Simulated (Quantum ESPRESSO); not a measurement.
**Several settings converged on FePt (P4/mmm, 2 atoms in the cell)**

```
CELL_PARAMETERS angstrom
      2.73360     0.00000     0.00000
      0.00000     2.73360     0.00000
      0.00000     0.00000     3.72855
ATOMIC_POSITIONS crystal
  Fe 0.00000 0.00000 0.00000
  Pt 0.50000 0.50000 0.50000
```
Moments meant for the start (each program seeds them in its own way; μB, in the order of the atoms Fe Pt): 3.0 0.0.

Base method: PBE, GBRV 1.5 ultrasoft (PBE) pseudopotentials (plane waves; Quantum ESPRESSO).

Base settings: ecutwfc = 50 Ry; ecutrho = 400 Ry; occupations = smearing; smearing = gaussian; degauss = 0.0073499 Ry; nspin = 2; potentials = {Fe: fe_pbe_v1.5.uspp.F.UPF, Pt: pt_pbe_v1.4.uspp.F.UPF}; K_POINTS = automatic 6 6 4 0 0 0; conv_thr = 1e-10 Ry; mixing_beta = 0.4.

Core times come from one kind of shared machine, to one figure; runs under 30 s give none.

**Zone-centre phonons against the cutoff**

In this ladder: ph.x.tr2_ph = 1e-14; ph.x.fildyn = dyn.G; dynmat.x.fildyn = dyn.G; dynmat.x.asr = crystal. Moved along: ecutrho.

The mesh stays at the base's, so the ladder's end is converged at best in this setting alone.

Frequencies are those of the unrelaxed cell, without the LO-TO term of polar crystals.

Only quantities that move along the ladder and can be compared are tabulated.

These are the values that this program gave, and no reference: phonons of magnets with augmentation charges are unreliable in this version.

```tsv
ecutwfc	highest zone-centre frequency (cm⁻¹)
25 Ry	206.8
30 Ry	232.8
35 Ry	233.0
50 Ry	233.3
75 Ry	233.5
```

Coarsest ecutwfc that holds the highest zone-centre frequency within 2 cm⁻¹ of the last step, with all finer ones: 30 Ry; the step before is off by 27 cm⁻¹.

**Zone-centre phonons against the mesh**

In this ladder: ph.x.tr2_ph = 1e-14; ph.x.fildyn = dyn.G; dynmat.x.fildyn = dyn.G; dynmat.x.asr = crystal.

Frequencies are those of the unrelaxed cell, without the LO-TO term of polar crystals.

Only quantities that move along the ladder and can be compared are tabulated.

These are the values that this program gave, and no reference: phonons of magnets with augmentation charges are unreliable in this version.

```tsv
K_POINTS	highest zone-centre frequency (cm⁻¹)	core time / last (rough)
automatic 3 3 3 0 0 0	232.4	0.2
automatic 5 5 4 0 0 0	234.5	0.3
automatic 8 8 6 0 0 0	234.5	0.9
automatic 9 9 7 0 0 0	235.0	1
```

Coarsest K_POINTS that holds the highest zone-centre frequency within 2 cm⁻¹ of the last step, with all finer ones: automatic 5 5 4 0 0 0, at about 0.3 of the last step's time; the step before is off by 2.6 cm⁻¹.

**Zone-centre phonons against the SCF threshold**

In this ladder: ph.x.tr2_ph = 1e-14; ph.x.fildyn = dyn.G; dynmat.x.fildyn = dyn.G; dynmat.x.asr = crystal.

The mesh stays at the base's, so the ladder's end is converged at best in this setting alone.

Frequencies are those of the unrelaxed cell, without the LO-TO term of polar crystals.

Only quantities that move along the ladder and can be compared are tabulated.

These are the values that this program gave, and no reference: phonons of magnets with augmentation charges are unreliable in this version.

```csv
conv_thr,highest zone-centre frequency (cm⁻¹),core time / last (rough)
7.3e-05 Ry,213.8,1.0
7.3e-07 Ry,234.3,0.9
7.3e-09 Ry,233.3,0.9
7.3e-11 Ry,233.3,1.0
7.3e-13 Ry,233.3,1
```

Coarsest conv_thr that holds the highest zone-centre frequency within 10 cm⁻¹ of the last step, with all finer ones: 7.3e-07 Ry; the step before is off by 20 cm⁻¹.

On the base run: the starting cell has typed, rounded lattice constants, without a prior relaxation at this level. Its lattice was rescaled by up to half a per cent. The magnetic order is the one reached from the typed start; others were not searched systematically. Without a gap this mesh is coarse (it stands for a supercell whose shortest vector is 15 Å).
